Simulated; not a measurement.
Surface: MgO(100), 3x3 primitive surface cells, 3 layers, lowest layer fixed; cell 8.9 x 8.9 Å; about 4 Å thick over its heavy atoms, 18 atoms held. Method: PBE-D3(BJ) (plane waves to 420 eV, PAW). Sampling: 1x1x1 k points. Some slab states, those with an expected open shell, are spin-polarised and the others are not. Slab thickness, cell and mesh are as stated and are not converged limits. All energies are electronic energies at 0 K, without vibrations. Relaxed states are local minima reached from one prepared geometry each.

One SiH3 a cell is brought to MgO(100). Relaxed result near the molecule:

```
atom     x (Å)   y (Å)  z (Å)
------  ------  ------  -----
Mg(0)   -0.051  -0.053  5.269
O(1)     1.500   1.480  5.443
Mg(6)   -0.050   3.012  5.269
O(7)     1.486   4.457  5.259
O(13)    1.487  -1.499  5.258
Mg(18)   3.039  -0.071  5.283
O(19)    4.473   1.481  5.249
Mg(24)   3.038   3.029  5.283
Si(a0)   1.662   1.472  7.317
H(a1)    2.624   0.287  7.349
H(a2)    2.597   2.677  7.367
H(a3)    1.292   1.456  8.802
```

What is the adsorption energy against the free SiH3 and the slab before, and how much of it is dispersion?

-0.88 eV (negative: bound); the D3 term gives -0.43 eV of it, the free SiH3 being spin-polarised. Bonds to the surface: O(1)-Si(a0) 1.88 Å, Mg(18)-Si(a0) 2.90 Å, Mg(24)-Si(a0) 2.91 Å.
